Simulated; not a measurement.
Response to strain in Cs2AgBiBr6

Start from Cs2AgBiBr6 (space group Fm-3m, No. 225; a = 11.3430 Å). Axes: x, y, z lie along the cube axes.

Strains are applied to the cell and any free atomic positions relax; under biaxial strain the out-of-plane vector relaxes too.

Method: r2SCAN, PAW, 500 eV (spin-orbit coupling left out).

Notes on the quantities. pressure: mean of the normal stresses, compression positive.

```json
[
 {"variant": "base", "band gap": "1.67 eV", "pressure": "0.00 GPa", "gap character": "indirect, X → L", "volume per atom": "36.49 Å³"},
 {"variant": "biaxial strain −4.07 %, plane normal [001], relaxed out of plane", "band gap": "1.36 eV", "pressure": "1.80 GPa", "gap character": "indirect, X → N", "volume per atom": "34.73 Å³"},
 {"variant": "biaxial strain −0.96 %, plane normal [110], relaxed out of plane", "band gap": "1.59 eV", "pressure": "0.25 GPa", "gap character": "indirect, X → R", "volume per atom": "36.15 Å³"},
 {"variant": "isotropic strain −3.34 %", "band gap": "1.47 eV", "pressure": "3.35 GPa", "gap character": "indirect, X → L", "volume per atom": "32.95 Å³"},
 {"variant": "uniaxial strain ε_yy = −0.57 %", "band gap": "1.63 eV", "pressure": "0.15 GPa", "gap character": "indirect, M → N", "volume per atom": "36.28 Å³"},
 {"variant": "uniaxial strain ε_zz = −3.52 %", "band gap": "1.45 eV", "pressure": "1.07 GPa", "gap character": "indirect, M → N", "volume per atom": "35.20 Å³"},
 {"variant": "uniaxial strain ε_zz = +0.39 %", "band gap": "1.67 eV", "pressure": "-0.09 GPa", "gap character": "indirect, X → N", "volume per atom": "36.63 Å³"}
]
```

Spin-orbit coupling, missing from the scalar runs, can matter with Bi. No phonon test of stability was made. k-point labels follow each cell's own Brillouin zone.
